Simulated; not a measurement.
**NbN (P-6m2, No. 187)**

Level of theory: PBEsol (plane waves, PAW).

Run with plane-wave cutoff 520 eV, 24×24×20 k mesh (along the axes of the cell as run), Fermi–Dirac smearing 0.05 eV, no spin polarisation, scalar-relativistic PAW data made under PBE.

Cell: relaxed at this level.

| Quantity | Result |
|---|---|
| band gap | zero (no gap) |
| lattice parameter a | 2.935 Å |
| c axis length | 2.857 Å |
| bulk modulus B0 | 337 GPa |

Note: the bulk modulus is −V dP/dV from two relaxed cells at ±2 % in volume.

Spin–orbit coupling is not included.

Cost on a shared machine: very roughly 70 core-seconds.
